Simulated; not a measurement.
The parent structure is MgTe in the zinc blende structure (space group F-43m, No. 216).

```yaml
crystal:
  lattice:
    - [0.00000, 3.25469, 3.25469]
    - [3.25469, 0.00000, 3.25469]
    - [3.25469, 3.25469, 0.00000]
  atoms:
    - { symbol: Mg, position: [0.00000, 0.00000, 0.00000] }
    - { symbol: Te, position: [0.25000, 0.25000, 0.25000] }
```

Cartesian axes are those of the cell as printed.

Level of theory: PBE, PAW, 420 eV (no SOC).

Base values:

The electron mass is 0.17 mₑ (at Γ) and the valence-band top at Γ is 0.00, 0.00, 0.00 eV. The pressure is -0.01 GPa and the gap character comes out as direct at Γ.

Modification: uniaxial strain ε_zz = +2.00 %, all other strain components held at zero, atoms relaxed at fixed cell.

Q: Estimate the effect on the electron mass.

A: The electron mass remains 0.17 mₑ (at Γ).

Q: What happens to the valence-band top at Γ?

A: The valence-band top at Γ (three highest levels, from the VBM) goes from 0.00, 0.00, 0.00 eV to 0.00, 0.00, -0.06 eV.

Q: What does the calculation give for the pressure after the change?

A: The pressure (mean of the normal stresses, compression positive) drops by 0.65 GPa (-0.01 GPa → -0.66 GPa).

Q: Predict the new gap character.

A: The gap character remains direct at Γ.

Spin-orbit coupling, missing from the scalar runs, can matter with Te. Masses are band curvatures over ±0.01 Å⁻¹ around the edge. Stability against distortions was not tested. Labels are those of the standard path for the cell's own space group.
